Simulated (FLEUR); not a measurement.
A self-consistent single point of SrC₂ (R-3m, 3 atoms in the cell) with FLEUR.

Level of theory: LDA (Perdew-Zunger), all-electron FLAPW (FLEUR), scalar-relativistic valence with spin-orbit coupling in second variation run with FLEUR.

```xyz
3
Lattice="2.5173 1.4534 2.3067 -2.5173 1.4534 2.3067 0.0000 -2.9068 2.3067" Properties=species:S:1:pos:R:3 pbc="T T T"
Sr     0.0000     0.0000     0.0000
C      0.0000     0.0000     4.0935
C      0.0000     0.0000     2.8264
```

Reference input (self-consistent single point, DFT, LDA (Perdew-Zunger), all-electron FLAPW (FLEUR), scalar-relativistic valence): Kmax = 4.8 1/bohr; GmaxXC = 19.2 1/bohr; xcFunctional = pz; jspins = 1; l_soc = F; mode = hist; fermiSmearingEnergy = 0.0001 Htr; mesh (inpgen div1-3) = 9 9 9; inpgen gamma flag = false; Gmax = 19.2 1/bohr; numbands = 0; maxIterBroyd = 15. This run's input differs from it in these lines:

```diff
@@ -17,2 +17,3 @@
 &kpt div1=9 div2=9 div3=9 /
+&soc 0.0 0.0 /
 &end /
@@ -30,5 +31,5 @@
       <magnetism jspins="1"/>
-      <soc l_soc="F" theta="0.0" phi="0.0" spav="F"/>
+      <soc l_soc="T" theta="0.0" phi="0.0" spav="F"/>
       <expertModes spex="0" secvar="F"/>
-      <geometryOptimization l_f="T" forcealpha="1.0" forcemix="BFGS" epsdisp="0.00001" epsforce="0.00001"/>
+      <geometryOptimization l_f="F" forcealpha="1.0" forcemix="BFGS" epsdisp="0.00001" epsforce="0.00001"/>
       <ldaU l_linMix="F" mixParam="0.05" spinf="1.0"/>
```

Log, with long lists cut:

```
 Iteration:     1   Distance:      17.73534042 me/bohr^3
 Iteration:     2   Distance:      16.16487094 me/bohr^3
 Iteration:     3   Distance:       6.44441393 me/bohr^3
 Iteration:     4   Distance:       6.85567604 me/bohr^3
 Iteration:     5   Distance:       0.96482061 me/bohr^3
   [... 6 lines left out ...]
 Iteration:    12   Distance:       0.00039333 me/bohr^3
 Iteration:    13   Distance:       0.00006741 me/bohr^3
 Iteration:    14   Distance:       0.00004375 me/bohr^3
 Iteration:    15   Distance:       0.00000534 me/bohr^3
 Run finished successfully
 Stop message:
   all done

[file out, last iteration]
             iter=     15
[...]
          total density-effective poten   -5.2488892325E+03
          total charge density-energy d   -1.1159471660E+02
 Updated energy parameters for spin:           1
[...]
 fermi energy and band-weighting factors:
   [... 5 lines left out ...]

[...]
FERMIE:
          first approx. to ef    (T=0)  :   0.258281 htr   (energy of the highest occ. eigenvalue)
          number of occ. states  (T=0)  :       2250
          first approx. to seigv (T=0)  :  -5.760971 htr
          sum of weights of occ. states :  18.000000
          sum of semicore charge        :   0.000000 e
FERHIS:  Fermi-Energy by histogram:
          bandgap                     :   0.059556 htr
   [... lines left out ...]
          charge neutrality (T=0)     :   0.000000    (zero if the highest occ. eigenvalue is "entirely" occupied)
 Direct bandgap for spin            1 :    8.9400270555903050E-002  Htr
 ---->    free energy=                     -3251.7636990503 htr
   [... lines left out ...]
 TOTAL FORCE FOR ATOM TYPE=  2  X=  0.000   Y=  0.000   Z= -5.341
                       FX_TOT= 0.000000 FY_TOT= 0.000000 FZ_TOT= 0.077961
No new postions, force convergence required= 0.00001; max force distance= 0.00000
---->    distance of charge densities for spin  1                 it=   15:     0.000005 me/bohr**3
GENERALIZED ANDERSON MIXING: alpha=   0.05000 History-length=0
     ******* it= 15  is completed********
```

The run converged in 15 iterations. The force on carbon printed in the log is not a valid force, since the force calculation is switched off here (l_f="F"); the reference run, with it on, gives 0.25 eV/Å on each carbon. Against the reference run the gap on the mesh hardly changes (1.624 to 1.621 eV).

The starting cell comes from a database of computed structures (which also holds hypothetical and non-ambient phases and stackings), without a prior relaxation at this level. Values depend on the basis (sphere radii, cutoffs, local orbitals), which need not be converged.

Cost on one core of a shared machine: roughly 3 min.
